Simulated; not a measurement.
Consider TlBr in the CsCl type structure (space group Pm-3m, No. 221).

```
TlBr
1.0
    4.05322     0.00000     0.00000
    0.00000     4.05322     0.00000
    0.00000     0.00000     4.05322
Tl Br
1 1
Cartesian
  0.00000   0.00000   0.00000
  2.02661   2.02661   2.02661
```

Cartesian axes are those of the cell as printed.

All numbers come from PBE, PAW, 420 eV (no SOC).

The change: the cell is scaled by 1.0250 in all directions, atoms relaxed at fixed cell.

### Question
Predict the stress tensor and what it implies for the stiffness.

### Answer
Stress of the strained cell less that of the base (GPa, compression positive):
```
  -1.20    0.00    0.00
   0.00   -1.20    0.00
   0.00    0.00   -1.20
```

Then B = −ΔP/(ΔV/V₀) with ΔV/V₀ = 0.0769 gives secant stiffness values (nonlinear terms included at this strain): B ≈ 16 GPa.

As a check, the harmonic strain energy −½ V₀ Δσ:ε is 9.4 meV/atom; the computed energy rise is 10 meV/atom.

Whether these cells are dynamically stable was not tested.
